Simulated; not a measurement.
A structure of rock-salt TiC (1 1 0) on alpha cristobalite (1 0 0), 1 Si on Ti sites at each interface (film strained to the substrate, faces as cut) off equilibrium:

```xyz
72
Lattice="7.0985 -0.0001 -0.0868 0.0000 5.0831 -0.0100 -2.6885 -1.3230 25.4201" Properties=species:S:1:pos:R:3 pbc="T T T"
Si     5.0248     3.8262     4.2617
Si     1.4844     1.0860     1.3100
Si     3.3253     1.2991     3.7176
Si    -0.1853     3.8417     1.9812
O      6.1810     3.3080     3.2211
O      3.7772     2.8062     4.1302
O      2.8977     1.3145     2.1364
O      4.5654     0.2508     3.8796
O      0.6742     5.1714     2.3295
O      5.9810     4.2347     0.6115
O      0.7673     2.6448     1.3261
O      2.1097     0.9041     4.7187
Si     5.1612     3.8580     9.2552
Si     1.5729     0.9128     6.2548
Si     3.3856     1.3223     8.7660
Si    -0.1977     3.4575     6.7988
O     -0.6986     3.4975     8.3416
O      3.9284     2.8258     9.0389
O      2.8132     1.2557     7.2450
O      4.6190     0.2770     8.9579
O      1.0096     4.5140     6.5800
O      5.6226     3.8205     5.7645
O      0.3553     1.9797     6.4160
O      2.1631     1.0104     9.7814
Si     5.2552     3.9384    14.2554
Si     1.6004     0.8780    11.2968
Si     3.5304     1.3884    13.7509
Si    -0.1238     3.4229    11.8290
O     -0.5370     3.5657    13.4100
O      4.0466     2.9338    13.8093
O      2.8043     1.2072    12.3181
O      4.8286     0.3787    13.8378
O      1.1095    -0.6544    11.5130
O      5.6974     3.7750    10.7889
O      0.3479     1.8945    11.5296
O      2.4675     1.1014    14.9365
C     -1.5775     1.2018    16.7412
C      0.8388    -0.4320    16.8183
C      3.4362     3.1093    16.8020
C      3.3274     0.4373    18.2731
C     -1.4136     3.8282    18.3582
C      0.9156     2.1539    18.2166
C      3.3167     2.9932    19.8600
C     -1.4095     1.2966    19.9379
C      0.9692    -0.4004    19.8756
C      0.9778     2.1487    21.4595
C      3.3466     0.4436    21.4511
C     -1.3858     3.8459    21.5051
C      1.0252    -0.4144    23.0204
C      3.3885     2.9668    23.1079
C     -1.3935     1.3312    23.0497
C     -1.0883     4.3117    24.9569
C      0.9245     2.0867    24.5685
C      3.3823     0.3941    24.4836
Ti     4.4835     2.1391    18.3836
Ti    -0.2223     0.4630    18.3470
Ti     2.1031     3.8145    18.2756
Si     4.5288    -0.4153    17.0183
Ti    -0.4125     3.0234    16.8142
Ti     2.2109     1.2509    16.7516
Ti     2.1540     3.8297    21.4313
Ti     4.5365     2.1435    21.4275
Ti    -0.2018     0.4492    21.4378
Ti     2.1491     1.2921    19.8924
Ti     4.5044    -0.3967    19.8913
Ti    -0.2243     2.9895    19.9023
Si    -0.0757     0.5817    24.1661
Ti     2.2246     3.7259    24.5797
Ti     4.5262     1.9715    24.5648
Ti    -0.1743     3.0167    23.0512
Ti     2.1796     1.2622    23.0001
Ti     4.5460    -0.3994    22.9870
```

The numbers are results of PBE (plane waves to 420 eV, PAW), not measurements. Spin–orbit coupling is left out; the runs are not spin-polarised. Its k-point mesh 4×5×1, Fermi–Dirac width 0.05 eV.

Q: What forces act on the atoms (eV/Å, in the order given), and what is the pressure?

A: 
```tsv
atom	Fx	Fy	Fz
Si1	0.053	-0.026	0.058
Si2	0.060	0.064	0.056
Si3	0.044	0.019	0.130
Si4	-0.187	0.128	0.026
O5	0.006	0.021	-0.073
O6	-0.005	0.018	0.029
O7	-0.092	-0.077	-0.101
O8	-0.003	0.034	-0.017
O9	-0.031	0.068	-0.091
O10	0.226	-0.134	0.016
O11	0.052	-0.083	-0.157
O12	-0.006	-0.005	-0.141
Si13	0.010	-0.033	0.154
Si14	-0.019	0.025	0.167
Si15	0.034	-0.011	0.264
Si16	-0.025	0.020	0.070
O17	0.049	-0.006	-0.051
O18	0.019	0.008	-0.066
O19	0.044	-0.012	-0.158
O20	-0.005	0.038	-0.071
O21	0.028	-0.002	-0.027
O22	-0.019	-0.021	-0.033
O23	-0.010	-0.041	0.003
O24	-0.097	-0.035	-0.198
Si25	0.069	-0.071	0.226
Si26	-0.061	0.012	0.265
Si27	0.496	0.065	-0.219
Si28	0.007	0.020	0.157
O29	0.230	-0.077	-0.211
O30	-0.160	-0.167	-0.075
O31	0.097	-0.032	-0.162
O32	-0.436	0.240	-0.115
O33	-0.028	0.012	-0.041
O34	-0.083	0.005	-0.070
O35	0.045	-0.059	-0.059
O36	-0.097	-0.081	0.070
C37	-0.192	0.088	-0.172
C38	-0.054	0.105	-0.062
C39	0.014	-0.066	-0.041
C40	-0.145	0.108	0.088
C41	-0.065	0.034	0.127
C42	0.127	-0.092	0.226
C43	-0.050	-0.031	0.038
C44	0.045	0.022	-0.004
C45	-0.019	0.003	0.039
C46	0.067	0.023	-0.005
C47	-0.033	-0.030	-0.045
C48	-0.012	-0.014	0.047
C49	-0.024	0.031	0.016
C50	-0.030	0.046	-0.052
C51	0.149	-0.073	-0.133
C52	0.165	0.366	0.088
C53	-0.128	-0.051	0.036
C54	0.066	0.172	0.169
Ti55	-0.026	0.014	-0.156
Ti56	0.132	-0.028	-0.109
Ti57	-0.001	-0.005	-0.043
Si58	0.172	-0.116	-0.381
Ti59	0.110	-0.066	0.023
Ti60	-0.106	0.186	-0.205
Ti61	0.048	-0.017	-0.032
Ti62	-0.041	0.088	0.086
Ti63	-0.008	-0.008	0.009
Ti64	-0.161	0.053	0.115
Ti65	0.054	-0.031	-0.012
Ti66	0.063	0.021	0.036
Si67	-0.128	-0.192	0.300
Ti68	-0.045	-0.059	-0.034
Ti69	-0.199	-0.285	0.391
Ti70	0.102	-0.057	0.082
Ti71	0.009	0.089	0.006
Ti72	-0.059	-0.053	0.009
```

Pressure: 6.29 GPa.
